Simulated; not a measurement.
Start of a relaxation of zinc blende InAs, (110) cell, strained to AgI (held in plane at the lattice of AgI):

```
CELL_PARAMETERS angstrom
      4.68640     0.00000     0.00000
      0.00000     6.62737     0.00000
      0.00000     0.00000     4.14648
ATOMIC_POSITIONS crystal
  In 0.00000 0.00000 0.00000
  As 0.50000 0.25000 0.00000
  In 0.50000 0.50000 0.50000
  As 0.00000 0.75000 0.50000
```

These are PBE (plane waves to 420 eV, PAW) values and carry that method's errors. No spin–orbit coupling. Its k-point mesh 7×5×8, Fermi–Dirac width 0.01 eV.

Held fixed: cell quantities a, b, angles; free forces relaxed under 0.01 eV/Å.

What does it relax into, and how much energy is released?

The energy falls by 0.053 eV, and the end has space group Imm2, which the start had and the run cannot lower.

```
CELL_PARAMETERS angstrom
      4.68640     0.00000     0.00000
      0.00000     6.62737     0.00000
      0.00000     0.00000     4.22535
ATOMIC_POSITIONS crystal
  In 0.00000 0.00524 0.00000
  As 0.50000 0.24476 0.00000
  In 0.50000 0.50524 0.50000
  As 0.00000 0.74476 0.50000
```
